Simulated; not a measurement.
Rb₂Te (Fm-3m, No. 225, 3 atoms in the cell; start mp-441) was calculated with dielectric-dependent PBEsol hybrid (PAW).

Numerical settings: plane-wave cutoff 460 eV, 6×6×6 k mesh, Fermi–Dirac smearing 0.01 eV, scalar-relativistic PAW data made under PBE.

Cell (relaxed with PBEsol):

```yaml
crystal:
  lattice:
    - [0.00000, 4.21636, 4.21636]
    - [4.21636, 0.00000, 4.21636]
    - [4.21636, 4.21636, 0.00000]
  atoms:
    - { symbol: Rb, position: [0.25000, 0.25000, 0.25000] }
    - { symbol: Rb, position: [0.75000, 0.75000, 0.75000] }
    - { symbol: Te, position: [0.00000, 0.00000, 0.00000] }
```

Give the computed band gap and smallest direct gap on the k points sampled.


* **band gap**: 3.52 eV (on the SCF k mesh)
* **smallest direct gap on the k points sampled**: 3.76 eV

Spin–orbit coupling is not included; with these elements it can move the gap by several tenths of an eV or more.

Static lattice: no zero-point or thermal effects.

The result took around 6 core-minutes (rough).

A start named mp-… is a Materials Project structure, which need not be a measured phase.
